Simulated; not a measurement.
System: antifluorite Rb₂S. Method: PBE (plane waves, PAW).

Settings: plane-wave cutoff 520 eV, 8×8×8 k mesh, Fermi–Dirac smearing 0.01 eV, scalar-relativistic PAW data made under PBE.

The cell is scaled about its equilibrium volume:

```json
[
 {"V (Å³/atom)": "37.658", "P (GPa)": "1.11", "direct gap at Γ (eV)": "2.515", "smallest gap on the k mesh (eV)": "2.095"},
 {"V (Å³/atom)": "38.459", "P (GPa)": "0.69", "direct gap at Γ (eV)": "2.442", "smallest gap on the k mesh (eV)": "2.049"},
 {"V (Å³/atom)": "39.260", "P (GPa)": "0.33", "direct gap at Γ (eV)": "2.372", "smallest gap on the k mesh (eV)": "2.005"},
 {"V (Å³/atom)": "40.061", "P (GPa)": "0.00", "direct gap at Γ (eV)": "2.304", "smallest gap on the k mesh (eV)": "1.962"},
 {"V (Å³/atom)": "40.863", "P (GPa)": "-0.30", "direct gap at Γ (eV)": "2.240", "smallest gap on the k mesh (eV)": "1.920"},
 {"V (Å³/atom)": "41.664", "P (GPa)": "-0.57", "direct gap at Γ (eV)": "2.179", "smallest gap on the k mesh (eV)": "1.879"},
 {"V (Å³/atom)": "42.465", "P (GPa)": "-0.81", "direct gap at Γ (eV)": "2.119", "smallest gap on the k mesh (eV)": "1.839"}
]
```

The fundamental gap (1.96 eV at the equilibrium volume, with added k points) lies elsewhere than Γ–Γ.

Note: the volume lies 7 % above that of the published cell.

Spin–orbit coupling is not included.

The program is an electronic-structure code.
